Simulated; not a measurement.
```yaml
crystal:
  lattice:
    - [0.00000, 3.68910, 3.68910]
    - [3.68910, 0.00000, 3.68910]
    - [3.68910, 3.68910, 0.00000]
  atoms:
    - { symbol: Si, position: [0.25000, 0.25000, 0.25000] }
    - { symbol: Si, position: [0.00000, 0.00000, 0.00000] }
    - { symbol: O, position: [0.12500, 0.12500, 0.62500] }
    - { symbol: O, position: [0.12500, 0.62500, 0.12500] }
    - { symbol: O, position: [0.12500, 0.12500, 0.12500] }
    - { symbol: O, position: [0.62500, 0.12500, 0.12500] }
```

The cell is a database entry relaxed within its symmetry; it need not be the phase found at ambient conditions. Dynamical quadrupoles are not included in the interpolation of the phonons between the solved wave vectors.

Q: Is this relaxed cell dynamically stable according to harmonic phonons (finite displacements on a 4×4×4 mesh, LDA functional, plane-wave PAW, k mesh 8×8×8)? If not, where is the strongest instability?

A: No. The softest mode is 81i cm⁻¹ at q = (0.000, 0.000, 0.000) in fractions of the reciprocal vectors of this cell, and 58 of the 64 wave vectors of the mesh carry a mode beyond 15i cm⁻¹.

The PAW data sets were generated under PBE and serve the other functionals too.
